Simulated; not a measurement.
**Convergence series on SiO2 (C2/c, 12 atoms in the cell)**

```xyz
12
Lattice="4.4897 -2.4569 0.0000 4.4897 2.4569 0.0000 -3.3852 0.0000 8.1103" Properties=species:S:1:pos:R:3 pbc="T T T"
Si    -1.0674     0.6783     6.5951
Si     6.6616    -0.6783     1.5153
Si     4.9690     0.6783     5.5704
Si     0.6252    -0.6783     2.5399
O     -0.0817    -0.6137     6.5594
O      5.6759     0.6137     1.5509
O      3.9833    -0.6137     5.6061
O      1.6109     0.6137     2.5042
O      3.6434     2.2356     2.0276
O      1.9508    -2.2356     6.0828
O      2.2448     1.2285     0.0000
O      0.5522    -1.2285     4.0552
```

Method of the run: HSE06, default PAW files made with PBE (plane waves).

The starting cell comes from a database of computed structures (which also holds hypothetical and non-ambient phases and stackings), without a prior relaxation at this level. Its lattice was rescaled by a random factor within 2.5 % of one. In the base run, with a pressure of about -4 GPa the cell is away from its equilibrium volume at this level. The program's pressure includes its estimate of the finite-basis (Pulay) stress.

Held fixed: basis.ecutwfc = 420 eV; hamiltonian.xc = hse06; hamiltonian.pseudopotentials = {kind: paw} (the program's default PAW files); scf.occupations.method = fermi_dirac; scf.occupations.width = 0.05 eV.

ΔF is the free energy per atom less that of the last row (5 5 3).

```
kpoints.mp_grid.grid  ΔF (meV/atom)  pressure (GPa)  largest force (eV/Å)  gap on the mesh (eV)  k-points  iterations
--------------------  -------------  --------------  --------------------  --------------------  --------  ----------
2 2 1                           2.8           -3.88                 0.319                 7.461         3          14
3 3 2                         -0.02           -3.89                 0.323                 7.455         8          14
4 4 2                          0.00           -3.89                 0.323                 7.454        14          13
5 5 3                          0.00           -3.89                 0.323                 7.454        24          14
```

Pressure within 0.2 GPa of the last row: from kpoints.mp_grid.grid = 2 2 1 on, the coarsest one. The value it settles on is -3.9 GPa at this level of theory and with the other settings as held.

Gap on the mesh within 0.02 eV of the last row: from kpoints.mp_grid.grid = 2 2 1 on, the coarsest one.

Gaps are taken between levels on the mesh.

Keys are those of the program.
